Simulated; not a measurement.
## ZnSe under load (space group Imm2): band-edge transport data

```yaml
crystal:
  lattice:
    - [-0.04086, 2.77661, 2.86368]
    - [2.77661, -0.04086, 2.86368]
    - [2.73575, 2.73575, 0.00000]
  atoms:
    - { symbol: Zn, position: [0.99736, 0.99736, 0.00264] }
    - { symbol: Se, position: [0.25264, 0.25264, 0.24736] }
```

Calculation: PBE with spin-orbit coupling, rigid bands (plane waves, PAW). Condition of this run: uniaxial stress along [110] of 2.4 GPa (compression positive) (the target of the relaxation). Geometry: cell and atoms relaxed with PBEsol, then loaded as said.

* **band gap**: 1.18 eV
* **electron conductivity mass (300 K, dilute)**: 0.109 (x), 0.109 (y), 0.112 (z) mₑ
* **hole conductivity mass (300 K, dilute)**: 0.33 (x), 0.33 (y), 0.69 (z) mₑ (from the diagonal of the conductivity tensor along the cubic axes; x and y are not principal axes here, and holes are much lighter along the load, [110], than along [1-10])
* **effective density of states N_c (300 K)**: 8.8e17 cm⁻³
* **effective density of states N_v (300 K)**: 8.6e18 cm⁻³
* **density-of-states mass, electrons**: 0.107 mₑ
* **density-of-states mass, holes**: 0.49 mₑ
* **Seebeck coefficient, n-type 1e19 cm⁻³, 300 K**: -70 μV/K
* **Seebeck coefficient, p-type 1e19 cm⁻³, 300 K**: 234 μV/K
* **best p-type power factor at 300 K for τ = 10 fs (best of the x, y and z axes; densities from 1e16 to 1e21 cm⁻³ tried, whether or not they can be reached)**: 7.3 μW/(cm·K²) at 3e20 cm⁻³

Rigid bands; masses and Seebeck coefficients take one relaxation time τ for all states and one kind of carrier; polarons and phonon drag are left out. Geometry: cell and atoms relaxed with PBEsol.

ZnSe under load (space group Imm2) is the zinc-blende form (space group No. 216 without load), the one stable at room temperature and pressure, strained by the uniaxial stress, which lowers its symmetry.
